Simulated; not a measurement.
Consider PbSe in the rock salt structure (space group Fm-3m, No. 225).

```
PbSe
1.0
    0.00000     3.05080     3.05080
    3.05080     0.00000     3.05080
    3.05080     3.05080     0.00000
Pb Se
1 1
Cartesian
  0.00000   0.00000   0.00000
  3.05080   3.05080   3.05080
```

Cartesian axes are those of the cell as printed.

Level of theory: PBEsol (PAW; 420 eV plane waves; no SOC).

Strains are applied to the cell and any free atomic positions relax; under biaxial strain the out-of-plane vector relaxes too.

One change was made to it. Results:

```csv
quantity,base,after
band gap,0.17 eV,zero
energy relative to the base (free energy F),0 meV/atom,+3.5 meV/atom
"pressure (mean of the normal stresses, compression positive)",0.0 GPa,-0.8 GPa
shortest interatomic distance,3.051 Å,3.067 Å
```

### Question
What was done to the base?
(A) biaxial strain −2.50 %, plane normal [111], relaxed out of plane
(B) biaxial strain +0.42 %, plane normal [111], relaxed out of plane
(C) biaxial strain +2.08 %, plane normal [111], relaxed out of plane
(D) biaxial strain +2.50 %, plane normal [111], relaxed out of plane
(E) biaxial strain +1.67 %, plane normal [111], relaxed out of plane

### Answer
E, biaxial strain +1.67 %, plane normal [111], relaxed out of plane. For comparison, the energy relative to the base in the other runs: biaxial strain +0.42 %, plane normal [111], relaxed out of plane gives +0.2 meV/atom; biaxial strain −2.50 %, plane normal [111], relaxed out of plane gives +8.4 meV/atom; biaxial strain +2.50 %, plane normal [111], relaxed out of plane gives +7.8 meV/atom; biaxial strain +2.08 %, plane normal [111], relaxed out of plane gives +5.4 meV/atom.

The mesh was chosen for an insulator and is coarse for the gapless case. With Pb present, leaving out spin-orbit coupling can change the band edges. Whether these cells are dynamically stable was not tested. All final runs are without spin polarisation. The zero or small gap of PbSe can change with the level of theory.
